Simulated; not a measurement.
**What tensor shear ε_xz = −1.39 % does to Cs2AgBiBr6**

Consider Cs2AgBiBr6 (space group Fm-3m, No. 225; a = 11.477 Å). Axes: x, y, z lie along the cube axes.

Modification: a pure shear with ε_xz = ε_zx = -0.0139; the atoms relax in the strained cell.

Level of theory: PBE, no spin-orbit coupling. Settings: 5×5×5 k-points, 0.05 eV Fermi–Dirac smearing.

```csv
quantity,base,changed,shift
volume per atom,37.79 Å³,37.79 Å³,-0.007 Å³
space group,Fm-3m (No. 225),Immm (No. 71),–
energy relative to the base (free energy F),0 meV/atom,+0.6 meV/atom,+0.6 meV/atom
"pressure (mean of the normal stresses, compression positive)",0.00 GPa,0.01 GPa,+0.005 GPa
band gap,1.32 eV,1.31 eV,-0.017 eV
gap character,–,"indirect, T → R",–
smallest direct gap,2.30 eV,2.27 eV,-0.03 eV
electron mass,"0.35 mₑ along k, 0.26 mₑ across (at L)","0.35 mₑ along k, 0.26 mₑ across (at L)",–
hole mass,"0.21 mₑ along k, 0.81 mₑ across (at X)","0.21 mₑ along k, 0.82 mₑ across (at X)",–
largest internal atomic displacement,–,0.014 Å,–
"stress (xx, yy, zz, yz, xz, xy; compression positive)",–,"(0.01, 0.00, 0.01, 0.00, 0.19, 0.00) GPa",–
```

With Bi present, leaving out spin-orbit coupling can change the band edges. Effective masses come from finite differences of ±0.01 Å⁻¹. Along k means along the line from Γ to the band edge. Whether these cells are dynamically stable was not tested. k-point labels follow each cell's own Brillouin zone.
